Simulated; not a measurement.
## What Se → C does to WSe2

Start from WSe2 in the 2H-MoS2 type structure (space group P6_3/mmc, No. 194; a = 3.300 Å, c = 13.151 Å; layered, stacked along the Cartesian z axis).

Modification: C takes the place of Se on all its sites, then cell and atoms are relaxed.

Computed with plane-wave PAW DFT at the r2SCAN+rVV10 level (unnamed code 500 eV), no SOC. Γ-centred 16×16×5 mesh, Fermi–Dirac width 0.05 eV, for the changed cell.

```tsv
quantity	base	changed	shift
volume per atom	20.67 Å³	14.09 Å³	-6.58 Å³
density	9.15 g/cm³	8.16 g/cm³	-0.99 g/cm³
c/a ratio	3.985	2.837	-1.148
space group	P6_3/mmc (No. 194)	P6_3/mmc (No. 194)	–
shortest interatomic distance	2.531 Å	1.696 Å	-0.8345 Å
band gap	1.12 eV	zero	–
```

Final structure:

```
CELL_PARAMETERS angstrom
      3.25277     0.00000     0.00000
     -1.62638     2.81698     0.00000
      0.00000     0.00000     9.22892
ATOMIC_POSITIONS crystal
  W  0.33333 0.66667 0.25000
  W  0.66667 0.33333 0.75000
  C  0.33333 0.66667 0.65811
  C  0.66667 0.33333 0.15811
  C  0.66667 0.33333 0.34189
  C  0.33333 0.66667 0.84189
```

Spin-orbit coupling, missing from the scalar runs, can matter with W. Whether these cells are dynamically stable was not tested. As relaxed here, WC2 is a hypothetical phase, not in the database extracts checked. All final runs are without spin polarisation. WC2 changed shape or symmetry markedly on relaxing and may have left the parent's structure type. The zero or small gap of WC2 can change with the level of theory.
